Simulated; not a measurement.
## A computed series for CaO: response to strain

Take CaO in the rock salt structure (space group Fm-3m, No. 225) as the base.

```xyz
2
Lattice="0.0000 2.3836 2.3836 2.3836 0.0000 2.3836 2.3836 2.3836 0.0000" Properties=species:S:1:pos:R:3 pbc="T T T"
Ca     0.0000     0.0000     0.0000
O      2.3836     2.3836     2.3836
```

Cartesian axes are those of the cell as printed.

Strains are applied to the cell and any free atomic positions relax.

Method: PBEsol, PAW, 420 eV (no SOC).

Notes on the quantities. energy relative to the base: free energy F; pressure: mean of the normal stresses, compression positive.

```json
[
 {"case": "base", "energy relative to the base": "0 meV/atom", "band gap": "3.54 eV", "smallest direct gap": "3.92 eV", "pressure": "0.00 GPa"},
 {"case": "tensor shear ε_xy = +1.14 %", "energy relative to the base": "+1.7 meV/atom", "band gap": "3.50 eV", "smallest direct gap": "3.86 eV", "pressure": "0.00 GPa"},
 {"case": "tensor shear ε_xy = +1.43 %", "energy relative to the base": "+2.7 meV/atom", "band gap": "3.49 eV", "smallest direct gap": "3.84 eV", "pressure": "-0.01 GPa"},
 {"case": "tensor shear ε_xy = +0.86 %", "energy relative to the base": "+1.0 meV/atom", "band gap": "3.51 eV", "smallest direct gap": "3.87 eV", "pressure": "0.00 GPa"},
 {"case": "tensor shear ε_xy = +0.29 %", "energy relative to the base": "+0.1 meV/atom", "band gap": "___", "smallest direct gap": "___", "pressure": "0.00 GPa"},
 {"case": "tensor shear ε_xy = +1.71 %", "energy relative to the base": "+3.8 meV/atom", "band gap": "3.48 eV", "smallest direct gap": "3.83 eV", "pressure": "-0.01 GPa"},
 {"case": "tensor shear ε_xy = +2.00 %", "energy relative to the base": "+5.2 meV/atom", "band gap": "3.46 eV", "smallest direct gap": "3.81 eV", "pressure": "-0.01 GPa"},
 {"case": "tensor shear ε_xy = +0.57 %", "energy relative to the base": "+0.4 meV/atom", "band gap": "3.52 eV", "smallest direct gap": "3.89 eV", "pressure": "0.00 GPa"}
]
```

**Question.** What belongs in the blanks?

**Answer.** 
- tensor shear ε_xy = +0.29 %, band gap: 3.53 eV
- tensor shear ε_xy = +0.29 %, smallest direct gap: 3.90 eV

No phonon test of stability was made.
